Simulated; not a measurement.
System: SiS₂ (I-42d, No. 122, 6 atoms in the cell; start COD 1528804; the formula has other measured phases). Method: r²SCAN (PAW).

Numerical settings: plane-wave cutoff 560 eV, 10×10×10 k mesh, Fermi–Dirac smearing 0.01 eV, scalar-relativistic PAW data made under PBE.

Cell (measured lattice):

```cif
data_S4Si2
_chemical_formula_sum 'S4 Si2'
_space_group_name_H-M_alt 'P 1'
_space_group_IT_number 1
_cell_length_a 5.80423
_cell_length_b 5.80423
_cell_length_c 5.80423
_cell_angle_alpha 124.333
_cell_angle_beta 124.333
_cell_angle_gamma 82.645
loop_
_space_group_symop_operation_xyz
  'x, y, z'
loop_
_atom_site_label
_atom_site_type_symbol
_atom_site_fract_x
_atom_site_fract_y
_atom_site_fract_z
_atom_site_occupancy
S1 S 0.37500 0.35220 0.47720 1
S2 S 0.64780 0.12500 0.02280 1
S3 S 0.87500 0.89780 0.52280 1
S4 S 0.10220 0.62500 0.97720 1
Si1 Si 0.00000 0.00000 0.00000 1
Si2 Si 0.75000 0.25000 0.50000 1
```

Give the computed band gap and smallest direct gap on the k points sampled.


band gap: 3.30 eV (indirect)
smallest direct gap on the k points sampled: 3.45 eV

Note: cell and atoms aren't relaxed at this level (pressure 1.5 GPa).

Computed values are for the static lattice.

Cost on a shared machine: very roughly 90 core-seconds.

The program is an electronic-structure code.
